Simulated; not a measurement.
Functionals compared on the unreconstructed (001) (indexed on the two-atom tetragonal cell) surface of TiAl (top plane Ti), in the program (plane waves, PAW). The structure was relaxed with PBE; the other rows are single points on it. Cutoff 420 eV (500 eV for r2SCAN).

Set-up: 20 atoms, 7.9 Å thick at the start (thin: gaps and levels are the slab's own); mesh 5x5x1; 0.1 eV smearing; dipole correction on; 8 atoms held, the rest relaxed; start symmetry kept, larger cells not searched; no spin, no spin-orbit, no U.

```
functional  work function of the top face (eV)           rough cost of the single point
----------  ----------------------------------  ---------------------------------------
PBE                                       4.39                                        –
RPBE                                      4.26   about 60 core-seconds (a rough figure)
r2SCAN                                     [?]  about 2.2 core-minutes (a rough figure)
```

Task: Fill in the missing entries.

Result: 
- r2SCAN, work function of the top face (eV): 4.46

The program is a quantum-chemistry and plane-wave code.
